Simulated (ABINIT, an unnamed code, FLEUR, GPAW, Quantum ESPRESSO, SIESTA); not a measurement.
# One structure in several programs: Zr₂HC (P3m1, 4 atoms in the cell)

Self-consistent single point.

```yaml
crystal:
  lattice:
    - [3.34191, 0.00000, 0.00000]
    - [-1.67095, 2.89418, 0.00000]
    - [0.00000, 0.00000, 5.46510]
  atoms:
    - { symbol: Zr, position: [0.00000, 0.00000, 0.76577] }
    - { symbol: Zr, position: [0.33333, 0.66667, 0.23473] }
    - { symbol: H, position: [0.00000, 0.00000, 0.38768] }
    - { symbol: C, position: [0.66667, 0.33333, 0.99582] }
```

All programs got the same cell, k-point mesh and kind of occupations (in the unnamed code's words: kpoints.mp_grid.grid = 13 13 7; scf.occupations.method = fermi_dirac; scf.occupations.width = 0.0073 Ry); potentials, basis and cutoffs are each program's usual ones.

| code | model | pressure (GPa) | largest force (eV/Å) | k-points | cutoff |
|---|---|---|---|---|---|
| SIESTA | GGA PBEsol, numerical atomic orbitals DZP, PseudoDojo PBEsol standard norm-conserving potentials (rewritten from UPF to PSML) | -4.65 | 0.092 | 592 | grid 300 Ry |
| unnamed code | PBEsol, PAW files made with PBE | -3.95 | 0.257 | 126 | 30.9 Ry |
| Quantum ESPRESSO | PBEsol, GBRV 1.5 ultrasoft (PBESOL) pseudopotentials | -4.06 | 0.264 | 126 | 40 Ry |
| GPAW | PBEsol, GPAW PAW datasets PBEsol (made by gpaw-setup) | – | 0.288 | 126 | 950 eV |
| ABINIT | PBEsol, norm-conserving pseudopotentials (PseudoDojo nc-sr-04 PBEsol standard) | -3.77 | 0.242 | 126 | 82 Ry |
| FLEUR | PBEsol, all-electron FLAPW (FLEUR), scalar-relativistic valence | – | 0.258 | 126 | Kmax 4.8 1/bohr |

Size of the force on each atom (eV/Å): Sizes of forces hide their directions.

| code | Zr1 | Zr2 | H3 | C4 |
|---|---|---|---|---|
| SIESTA | 0.092 | 0.066 | 0.038 | 0.060 |
| unnamed code | 0.257 | 0.257 | 0.032 | 0.031 |
| Quantum ESPRESSO | 0.263 | 0.264 | 0.031 | 0.031 |
| GPAW | 0.287 | 0.288 | 0.031 | 0.028 |
| ABINIT | 0.240 | 0.242 | 0.033 | 0.031 |
| FLEUR | 0.256 | 0.258 | 0.032 | 0.030 |

A dash marks a value that a program does not give, or that is left out as unsure.

The spread over the programs that give each value: pressure within 0.88 GPa; largest force within 0.196 eV/Å.

The starting cell comes from a database of computed structures (which also holds hypothetical and non-ambient phases and stackings), without a prior relaxation at this level. On the unnamed code's run: In the base run, with a pressure of about -4 GPa the cell is away from its equilibrium volume at this level.

Question: Why do the programs differ, and what cannot be compared?

Answer: Differences of this kind can come from the potentials, where these differ, and from what each basis and cutoff leave unconverged. The zero of total energies and Fermi levels follows the potentials and each program's conventions, so they are not compared here. SIESTA uses small atom-centred bases, whose incompleteness enters pressures, forces and empty levels differently from a plane-wave cutoff. FLEUR treats all electrons, but the usual bases taken here (sphere radii, linearisation, local orbitals, empty states) were not tested for convergence, so the values are no reference for the others. The unnamed code's pressure is given at a fixed set of plane waves, as the other plane-wave codes print theirs; with its correction for the finite basis it is -3.86 GPa. The unnamed code's smearing width was typed in Ry to four decimals, so it matches the others to a few per cent. The pressure of GPAW is left out: its cutoff lies under the one at which its stress was checked. The programs reduce the same mesh by symmetry to different extents, which changes the work and not the result. In the force vectors, SIESTA (by 0.194) lies more than 0.08 eV/Å from the median of the plane-wave programs.

Left out of this page: Elk (not drawn, or without a comparable value).

The unnamed code is an electronic-structure program.

Keys are those of the unnamed code.
